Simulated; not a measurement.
For WP₂ (Cmc2₁, No. 36, 6 atoms in the cell; start mp-11328), LDA (plane waves, PAW) gives:

* **bulk modulus B0**: 209 GPa
* **cohesive energy**: 6.85 eV/atom

**Question.** What does r²SCAN (PAW) give for the same quantities?

**Answer.** 
- bulk modulus: 197 GPa (falls by 5.7 %)
- cohesive energy: 5.32 eV/atom (falls by 1.53 eV/atom)

Changes are worked out from the printed values.

Unless a cell is named, each level is at its own relaxed cell (LDA 14.26, r²SCAN 14.78 Å³/atom).

Cohesive energies are against free spin-polarised atoms. The W atom is in its septet state (6 μB) at both levels, whereas the measured ground state is a quintet (5d⁴6s²).

Levels without +SOC leave out spin–orbit coupling, which shifts energies and cells of such heavy elements.

Caveats: the bulk modulus is −V dP/dV from two relaxed cells at ±2 % in volume (LDA, r²SCAN); the relaxation could not lower the start's symmetry, so the cell can be a saddle point above a distorted one (LDA, r²SCAN). The program's density-functional and Hartree–Fock values are scalar-relativistic unless marked +SOC, with PAW data made under PBE.

A start named mp-… is a Materials Project structure, which need not be a measured phase.
